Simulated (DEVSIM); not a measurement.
System: W/Ta2O5/SiO2/p-Si capacitor, at 300 K.

```csv
layer (left to right),material,thickness (nm),Na (cm⁻³)
1,Ta2O5,2.20,-
2,SiO2,0.700,-
3,Si,2100,7.2e16
```

Metal gate on the left, work function 4.6 eV. Fixed charge at the semiconductor interface 0 cm⁻² (in units of +e); no interface traps.

This is a model device: material constants are rounded textbook-type values typed into the input, and sizes, dopings and lifetimes were drawn at random. Values at 300 K.

| parameter | Ta2O5 | SiO2 | Si |
|---|---|---|---|
| gap (eV) | 4.4 | 9 | 1.124 |
| affinity (eV) | 3.3 | 0.9 | 4.05 |
| permittivity | 24 | 3.9 | 11.7 |
| Nc (cm⁻³) | - | - | 2.86e19 |
| Nv (cm⁻³) | - | - | 3.1e19 |

DEVSIM, 1D Poisson equation in equilibrium, Boltzmann statistics, complete ionisation; no quantum confinement or tunnelling. Metal contacts follow the ideal Schottky-Mott rule: no Fermi-level pinning, no interface dipoles.

Question: Tabulate band edges, carrier densities and field at 0.1 V on the gate.

Answer: Energies count from the Fermi level of the right contact; mesh points crowd at the junctions.

```json
[
 {"x (μm)": "0.000", "Ec (eV)": "1.200", "Ev (eV)": "-3.200", "n (cm⁻³)": "< 1e2", "p (cm⁻³)": "< 1e2", "field (V/cm)": "49000"},
 {"x (μm)": "0.0008142", "Ec (eV)": "1.204", "Ev (eV)": "-3.196", "n (cm⁻³)": "< 1e2", "p (cm⁻³)": "< 1e2", "field (V/cm)": "49000"},
 {"x (μm)": "0.001624", "Ec (eV)": "1.208", "Ev (eV)": "-3.192", "n (cm⁻³)": "< 1e2", "p (cm⁻³)": "< 1e2", "field (V/cm)": "49000"},
 {"x (μm)": "0.002395", "Ec (eV)": "3.617", "Ev (eV)": "-5.383", "n (cm⁻³)": "< 1e2", "p (cm⁻³)": "< 1e2", "field (V/cm)": "300000"},
 {"x (μm)": "0.003024", "Ec (eV)": "0.484", "Ev (eV)": "-0.640", "n (cm⁻³)": "2.1e11", "p (cm⁻³)": "5.4e8", "field (V/cm)": "100000"},
 {"x (μm)": "0.004446", "Ec (eV)": "0.498", "Ev (eV)": "-0.626", "n (cm⁻³)": "1.2e11", "p (cm⁻³)": "9.4e8", "field (V/cm)": "99000"},
 {"x (μm)": "0.007253", "Ec (eV)": "0.525", "Ev (eV)": "-0.599", "n (cm⁻³)": "4.3e10", "p (cm⁻³)": "2.7e9", "field (V/cm)": "96000"},
 {"x (μm)": "0.01646", "Ec (eV)": "0.609", "Ev (eV)": "-0.515", "n (cm⁻³)": "1.7e9", "p (cm⁻³)": "7.0e10", "field (V/cm)": "86000"},
 {"x (μm)": "0.03172", "Ec (eV)": "0.728", "Ev (eV)": "-0.396", "n (cm⁻³)": "1.7e7", "p (cm⁻³)": "6.8e12", "field (V/cm)": "69000"},
 {"x (μm)": "0.06488", "Ec (eV)": "0.895", "Ev (eV)": "-0.229", "n (cm⁻³)": "26000", "p (cm⁻³)": "4.5e15", "field (V/cm)": "33000"},
 {"x (μm)": "0.1303", "Ec (eV)": "0.966", "Ev (eV)": "-0.158", "n (cm⁻³)": "1700", "p (cm⁻³)": "6.8e16", "field (V/cm)": "1000"},
 {"x (μm)": "0.3451", "Ec (eV)": "0.967", "Ev (eV)": "-0.157", "n (cm⁻³)": "1600", "p (cm⁻³)": "7.2e16", "field (V/cm)": "≈ 0"},
 {"x (μm)": "0.7008", "Ec (eV)": "0.967", "Ev (eV)": "-0.157", "n (cm⁻³)": "1600", "p (cm⁻³)": "7.2e16", "field (V/cm)": "≈ 0"},
 {"x (μm)": "1.329", "Ec (eV)": "0.967", "Ev (eV)": "-0.157", "n (cm⁻³)": "1600", "p (cm⁻³)": "7.2e16", "field (V/cm)": "≈ 0"},
 {"x (μm)": "1.804", "Ec (eV)": "0.967", "Ev (eV)": "-0.157", "n (cm⁻³)": "1600", "p (cm⁻³)": "7.2e16", "field (V/cm)": "≈ 0"},
 {"x (μm)": "1.962", "Ec (eV)": "0.967", "Ev (eV)": "-0.157", "n (cm⁻³)": "1600", "p (cm⁻³)": "7.2e16", "field (V/cm)": "≈ 0"},
 {"x (μm)": "2.034", "Ec (eV)": "0.967", "Ev (eV)": "-0.157", "n (cm⁻³)": "1600", "p (cm⁻³)": "7.2e16", "field (V/cm)": "≈ 0"},
 {"x (μm)": "2.071", "Ec (eV)": "0.967", "Ev (eV)": "-0.157", "n (cm⁻³)": "1600", "p (cm⁻³)": "7.2e16", "field (V/cm)": "≈ 0"},
 {"x (μm)": "2.091", "Ec (eV)": "0.967", "Ev (eV)": "-0.157", "n (cm⁻³)": "1600", "p (cm⁻³)": "7.2e16", "field (V/cm)": "≈ 0"},
 {"x (μm)": "2.098", "Ec (eV)": "0.967", "Ev (eV)": "-0.157", "n (cm⁻³)": "1600", "p (cm⁻³)": "7.2e16", "field (V/cm)": "≈ 0"},
 {"x (μm)": "2.101", "Ec (eV)": "0.967", "Ev (eV)": "-0.157", "n (cm⁻³)": "1600", "p (cm⁻³)": "7.2e16", "field (V/cm)": "≈ 0"},
 {"x (μm)": "2.103", "Ec (eV)": "0.967", "Ev (eV)": "-0.157", "n (cm⁻³)": "1600", "p (cm⁻³)": "7.2e16", "field (V/cm)": "≈ 0"}
]
```
